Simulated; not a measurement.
```yaml
crystal:
  lattice:
    - [4.38280, 0.00000, 0.00000]
    - [-2.19140, 3.79562, 0.00000]
    - [0.00000, 0.00000, 66.00559]
  atoms:
    - { symbol: Zn, position: [0.33333, 0.66667, 0.99699] }
    - { symbol: Se, position: [0.33333, 0.66667, 0.03468] }
    - { symbol: Zn, position: [0.66667, 0.33333, 0.04514] }
    - { symbol: Se, position: [0.66667, 0.33333, 0.08286] }
    - { symbol: Zn, position: [0.33333, 0.66667, 0.09336] }
    - { symbol: Se, position: [0.33333, 0.66667, 0.13107] }
    - { symbol: Zn, position: [0.66667, 0.33333, 0.14156] }
    - { symbol: Se, position: [0.66667, 0.33333, 0.17927] }
    - { symbol: Zn, position: [0.33333, 0.66667, 0.18977] }
    - { symbol: Se, position: [0.33333, 0.66667, 0.22747] }
    - { symbol: Zn, position: [0.66667, 0.33333, 0.23797] }
    - { symbol: Se, position: [0.66667, 0.33333, 0.27567] }
    - { symbol: Zn, position: [0.33333, 0.66667, 0.28617] }
    - { symbol: Se, position: [0.33333, 0.66667, 0.32386] }
    - { symbol: Zn, position: [0.66667, 0.33333, 0.33436] }
    - { symbol: Se, position: [0.66667, 0.33333, 0.37206] }
    - { symbol: Zn, position: [0.33333, 0.66667, 0.38255] }
    - { symbol: Se, position: [0.33333, 0.66667, 0.42025] }
    - { symbol: Zn, position: [0.66667, 0.33333, 0.43074] }
    - { symbol: Se, position: [0.66667, 0.33333, 0.46843] }
    - { symbol: Zn, position: [0.33333, 0.66667, 0.47893] }
    - { symbol: Se, position: [0.33333, 0.66667, 0.51662] }
    - { symbol: Zn, position: [0.66667, 0.33333, 0.52712] }
    - { symbol: Se, position: [0.66667, 0.33333, 0.56482] }
    - { symbol: Zn, position: [0.33333, 0.66667, 0.57534] }
    - { symbol: Se, position: [0.33333, 0.66667, 0.61302] }
    - { symbol: Zn, position: [0.66667, 0.33333, 0.62344] }
    - { symbol: Se, position: [0.66667, 0.33333, 0.66106] }
    - { symbol: Cd, position: [0.33333, 0.66667, 0.67466] }
    - { symbol: Se, position: [0.33333, 0.66667, 0.71521] }
    - { symbol: Cd, position: [0.66667, 0.33333, 0.72890] }
    - { symbol: Se, position: [0.66667, 0.33333, 0.76944] }
    - { symbol: Cd, position: [0.33333, 0.66667, 0.78312] }
    - { symbol: Se, position: [0.33333, 0.66667, 0.82366] }
    - { symbol: Cd, position: [0.66667, 0.33333, 0.83734] }
    - { symbol: Se, position: [0.66667, 0.33333, 0.87788] }
    - { symbol: Cd, position: [0.33333, 0.66667, 0.89155] }
    - { symbol: Se, position: [0.33333, 0.66667, 0.93209] }
    - { symbol: Cd, position: [0.66667, 0.33333, 0.94584] }
    - { symbol: Se, position: [0.66667, 0.33333, 0.98650] }
```

Levels used, each named beside its values: PBE (plane waves to 420 eV, PAW); HSE06 (plane waves to 420 eV, PAW). Geometries and values that name no level are of the first. Scalar-relativistic, without spin–orbit coupling; PBE gaps are too small against experiment. Its k-point mesh 6×6×1, Fermi–Dirac width 0.01 eV. HSE06 ran on meshes of its own (6×6×1, 6×6×3); its edges and gaps are taken over the mesh and over extra points off it, mostly where PBE has its edges.

Q: This cell holds two materials in layers. Name them, and give its gap and band alignment.

A: A (0001) superlattice of 14 layers of ZnSe and 6 of CdSe (both in the wurtzite type), in-plane lattice that of CdSe; the cell holds Zn14Se20Cd6 (ZnSe held in this type, which need not be the stable form). Offsets are the edge of CdSe less that of ZnSe.
| Property | Result |
|---|---|
| strain of bulk ZnSe held on this lattice, in plane and along the normal | +8.28 %, then -4.21 % |
| PBE gap of the superlattice over the mesh and listed points off it | 0.50 eV |
| slope of the mean potential energy in ZnSe | -1.0 MV/cm × e |
| slope of the mean potential energy in CdSe | +2.1 MV/cm × e |
| HSE06 gap of the superlattice over the mesh and listed points off it | 1.47 eV |
| valence offset, CdSe less ZnSe (PBE) | +0.06 eV |
| valence offset, CdSe less ZnSe (HSE06 edges on the PBE line-up) | +0.07 eV |
